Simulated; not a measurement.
Given:

Host crystal: wurtzite ZnO, with a band gap (PBE, scalar-relativistic without spin-orbit coupling).

End structure of H on the 1x1 (10-10) surface of wurtzite ZnO (cut with top plane O + Zn), one in a 1x1 cell, started at the site 'hollow O':

```xyz
17
Lattice="3.2795 0.0000 0.0000 0.0000 5.2938 0.0000 0.0000 0.0000 28.5000" Properties=species:S:1:pos:R:3 pbc="T T T"
O      1.6397     1.9980     9.5337
Zn     1.6397     5.4592     9.8703
O      0.0000     4.6170    10.4747
Zn     0.0000     2.6193    10.3425
O      0.0000     1.9680    12.3364
Zn     0.0000     5.2726    12.4339
O      1.6397     4.6064    13.3227
Zn     1.6397     2.5965    13.2567
O      1.6328     1.9749    15.1986
Zn     1.6334     5.2695    15.1953
O     -0.0060     4.6184    16.1788
Zn    -0.0067     2.6059    16.1331
O     -0.0116     1.9946    18.0835
Zn    -0.0115     5.3190    17.9966
O      1.6282     4.5928    19.0226
Zn     1.6280     2.5014    19.1262
H      1.6280     4.9999    19.9132
```

Model: 17-atom slab, 9.4 Å thick at the start under the adsorbate (thin: gaps and levels are the slab's own), 6x4x1 mesh, Fermi-Dirac 0.01 eV, dipole correction, 8 atoms held, the rest relaxed; no symmetry held; spin-polarised, ending with about 0.1 μB a cell; orders that need a larger cell were not tried, no spin-orbit, no U, no dispersion correction. The number of filled bands differs between k-points, so the slab with H is metallic. At the end it is bonded to O. In PBE it is, or lies within 0.03 eV of, the lowest of the starts that converged.

A negative adsorption energy means that the adsorbate is more stable on the surface than in its reference.

Question: Estimate the highest filled level on the k-mesh below the top vacuum level that PBE returns for this input.

Answer: 3.33 eV

Question: Predict the adsorption energy against ½ H2(g) from PBE.

Answer: 3.5 kcal/mol

Question: Estimate the change of the step from the bottom to the top vacuum level, against the clean slab that PBE returns for this input.

Answer: -1.17 eV
